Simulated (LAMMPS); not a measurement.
Consider W (bcc), 1024 atoms, at 2220 K and 2 GPa, heated as the crystal in molecular dynamics.

All values are model results, not measurements: classical MD, pair style meam, file library.meam (library.meam-W) (LAMMPS).

Starting crystal:

```cif
data_W2
_chemical_formula_sum 'W2'
_space_group_name_H-M_alt 'Im-3m'
_space_group_IT_number 229
_space_group_name_Hall '-I 4 2 3'
_cell_length_a 3.16000
_cell_length_b 3.16000
_cell_length_c 3.16000
_cell_angle_alpha 90.000
_cell_angle_beta 90.000
_cell_angle_gamma 90.000
loop_
_atom_site_label
_atom_site_type_symbol
_atom_site_symmetry_multiplicity
_atom_site_Wyckoff_symbol
_atom_site_fract_x
_atom_site_fract_y
_atom_site_fract_z
_atom_site_occupancy
W1 W 2 a 0.00000 0.00000 0.00000 1
```

**Question.** Give the state found, the most common W-W-W angle (between neighbours within 3.86 Å, which takes in the second shell), the volume per atom, the first peak of g(r) as this potential yields it.

**Answer.** state found: crystal; no diffusion seen in 30 ps; most common W-W-W angle: at the 3° bin centred on 55.5°, after smoothing over three bins (mean of all 96°); volume per atom: 16.480 ± 0.001 Å³/atom; first peak of g(r): 2.74 Å, height 3.3.

Caution: the potential MEAM library.meam-W is a first-neighbour MEAM set with a 4 Å cutoff, used here without a parameter file and away from the static properties it was fitted to. Caution: a run this short can hold a crystal over, or a liquid under, the potential's own melting point, which these runs don't give.
